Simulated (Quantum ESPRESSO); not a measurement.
Input and output of a self-consistent single point for a sheet of MgI2 (3 atoms in the cell) (Quantum ESPRESSO).

Computed with PBE, PseudoDojo standard norm-conserving (PBE) pseudopotentials (plane waves; Quantum ESPRESSO).

The change in words: atoms moved at random. Reference geometry:
```xyz
3
Lattice="4.2008 0.0000 0.0000 -2.1004 3.6380 0.0000 0.0000 0.0000 17.3351" Properties=species:S:1:pos:R:3 pbc="T T T"
Mg     0.0000     0.0000     8.6676
I      0.0000     2.4253    10.3351
I      2.1004     1.2127     7.0000
```

Reference input (self-consistent single point, DFT, PBE, plane waves, PseudoDojo standard norm-conserving (PBE) pseudopotentials): ecutwfc = 85 Ry; occupations = smearing; smearing = gaussian; degauss = 0.0099958 Ry; potentials = {Mg: Mg.upf, I: I.upf}; K_POINTS = automatic 9 9 1 0 0 0; conv_thr = 1e-10 Ry; mixing_beta = 0.5. This run's input differs from it in these lines:

```diff
@@ -9,5 +9,3 @@
 &SYSTEM
-    ibrav = 4
-    celldm(1) = 7.9384015129
-    celldm(3) = 4.126601750421
+    ibrav = 0
     nat = 3
@@ -27,7 +25,11 @@
 ATOMIC_POSITIONS {crystal}
-Mg    0.0000000000    0.0000000000    0.5000000000
-I     0.3333333333    0.6666666667    0.5961950000
-I     0.6666666667    0.3333333333    0.4038050000
+Mg   -0.0025240000    0.0026600000    0.4971070000
+I     0.3432360000    0.6762750000    0.5966670000
+I     0.6592870000    0.3210660000    0.4062270000
 K_POINTS {automatic}
 9 9 1  0 0 0
+CELL_PARAMETERS {angstrom}
+   4.2008210000     0.0000000000     0.0000000000
+  -2.1004110000     3.6380180000     0.0000000000
+   0.0000000000     0.0000000000    17.3351160000
```

The program printed (abridged):

```
     Self-consistent Calculation

     iteration #  1     ecut=    85.00 Ry     beta= 0.50

     Threshold (ethr) on eigenvalues was too large:
     Diagonalizing with lowered threshold

     negative rho (up, down):  6.566E-06 0.000E+00

     total energy              =    -170.77070108 Ry
     estimated scf accuracy    <       0.04446393 Ry

     iteration #  2     ecut=    85.00 Ry     beta= 0.50

     negative rho (up, down):  2.778E-06 0.000E+00

     total energy              =    -170.77638331 Ry
     estimated scf accuracy    <       0.00695673 Ry

     iteration #  3     ecut=    85.00 Ry     beta= 0.50

     negative rho (up, down):  8.098E-07 0.000E+00

     total energy              =    -170.77758008 Ry
     estimated scf accuracy    <       0.00200080 Ry

   [... 6 blocks of this kind left out ...]

     iteration # 10     ecut=    85.00 Ry     beta= 0.50

     total energy              =    -170.77791935 Ry
     estimated scf accuracy    <          2.1E-10 Ry

     iteration # 11     ecut=    85.00 Ry     beta= 0.50
     End of self-consistent calculation

     the Fermi energy is    -1.5866 ev

!    total energy              =    -170.77791935 Ry
     estimated scf accuracy    <          1.1E-11 Ry
     smearing contrib. (-TS)   =      -0.00000000 Ry
     internal energy E=F+TS    =    -170.77791935 Ry

     convergence has been achieved in  11 iterations

     Forces acting on atoms (cartesian axes, Ry/au):

     atom    1 type  1   force =     0.00219849   -0.00211946    0.01823729
     atom    2 type  2   force =    -0.00167131   -0.00184573   -0.00380192
     atom    3 type  2   force =    -0.00052718    0.00396518   -0.01443537

     Total force =     0.024227     Total SCF correction =     0.000008

          total   stress  (Ry/bohr**3)                   (kbar)     P=        1.96
   0.00001271  -0.00000070  -0.00000216            1.87       -0.10       -0.32
  -0.00000070   0.00001039  -0.00000998           -0.10        1.53       -1.47
  -0.00000216  -0.00000998   0.00001682           -0.32       -1.47        2.47

   JOB DONE.
```

The run converged in 11 iterations. Against the reference run the free energy goes up by 8.3 meV/atom, the largest force goes from 0.043 to 0.475 eV/Å and the gap on the mesh goes from 3.711 to 3.534 eV.

The starting cell was generated: these elements placed on a structure prototype, without a prior relaxation; it need not be a known phase or ordering of this composition. Its lattice was rescaled in the plane by a random factor within 2.5 % of one. For this run, on top of that: atoms moved at random. Spin-orbit coupling is off.

Cost on one core of a shared machine: roughly 8 min.
